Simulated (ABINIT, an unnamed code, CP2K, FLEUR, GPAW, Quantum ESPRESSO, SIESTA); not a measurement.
# RbNO₃ (R32, 5 atoms in the cell) computed with different codes at matched settings

Self-consistent single point.

```xyz
5
Lattice="3.1115 1.7964 3.1178 -3.1115 1.7964 3.1178 0.0000 -3.5928 3.1178" Properties=species:S:1:pos:R:3 pbc="T T T"
Rb     0.0000     0.0000     4.6767
N      0.0000     0.0000     0.0000
O     -2.4687     0.6831     3.1178
O      0.6427    -2.4796     3.1178
O      1.8260     1.7964     3.1178
```

All programs got the same cell, k-point mesh and kind of occupations (some realise fixed ones as a very narrow smearing) (in the unnamed code's words: kpoints.mp_grid.grid = 5 5 5; scf.occupations.method = fixed); potentials, basis and cutoffs are each program's usual ones.

```tsv
code	model	pressure (GPa)	largest force (eV/Å)	gap on the mesh (eV)	k-points	cutoff
Quantum ESPRESSO	PBEsol, GBRV 1.5 ultrasoft (PBESOL) pseudopotentials	-4.19	1.478	2.961	19	40 Ry
SIESTA	GGA PBEsol, numerical atomic orbitals TZP, PseudoDojo PBEsol standard norm-conserving potentials (rewritten from UPF to PSML)	-4.70	0.895	2.877	63	grid 350 Ry
FLEUR	PBEsol, all-electron FLAPW (FLEUR), scalar-relativistic valence	–	1.326	3.055	19	Kmax 4.7 1/bohr
unnamed code	PBEsol, PAW files made with PBE	-4.71	1.630	2.967	19	420 eV
CP2K	PBEsol, GPW, DZVP-MOLOPT-SR-GTH basis, GTH-PBE potentials (GTH_POTENTIALS)	-2.95	1.054	2.937	63	grid 500 Ry
GPAW	PBEsol, GPAW PAW datasets PBEsol (made by gpaw-setup)	–	1.612	2.962	19	900 eV
ABINIT	PBEsol, norm-conserving pseudopotentials (PseudoDojo nc-sr-04 PBEsol standard)	-4.28	1.545	2.931	19	84 Ry
```

A dash marks a value that a program does not give, or that is left out as unsure.

Gaps are read on the mesh. Another mesh or the band path gives a smaller gap, so these values are not converged in the mesh.

The spread over the programs that give each value: pressure within 1.76 GPa; largest force within 0.735 eV/Å; gap on the mesh within 0.178 eV.

The starting cell comes from a database of computed structures (which also holds hypothetical and non-ambient phases and stackings), without a prior relaxation at this level. Its lattice was rescaled by a random factor within 2.5 % of one. On the unnamed code's run: In the base run, with a pressure of about -4 GPa the cell is away from its equilibrium volume at this level. In the base run, forces exceed 1 eV/Å.

### Question
Why do the programs differ, and what cannot be compared?

### Answer
Differences of this kind can come from the potentials, where these differ, and from what each basis and cutoff leave unconverged. The zero of total energies and Fermi levels follows the potentials and each program's conventions, so they are not compared here. SIESTA and CP2K use small atom-centred bases, whose incompleteness enters pressures, forces and empty levels differently from a plane-wave cutoff. FLEUR treats all electrons, but the usual bases taken here (sphere radii, linearisation, local orbitals, empty states) were not tested for convergence, so the values are no reference for the others. The unnamed code's pressure is given at a fixed set of plane waves, as the other plane-wave codes print theirs; with its correction for the finite basis it is -4.42 GPa (the shift of 0.29 GPa shows how far the cutoff is from converged). The pressure of GPAW is left out: its cutoff lies under the one at which its stress was checked. The programs reduce the same mesh by symmetry to different extents, which changes the work and not the result. In the pressure, CP2K (by 1.33) lies more than 1 GPa from the median of the plane-wave programs. In the force vectors, Quantum ESPRESSO (by 0.100), SIESTA (by 0.683), FLEUR (by 0.252) and CP2K (by 0.524) lie more than 0.08 eV/Å from the median of the plane-wave programs.

The unnamed code is an electronic-structure program.

Keys are those of the unnamed code.
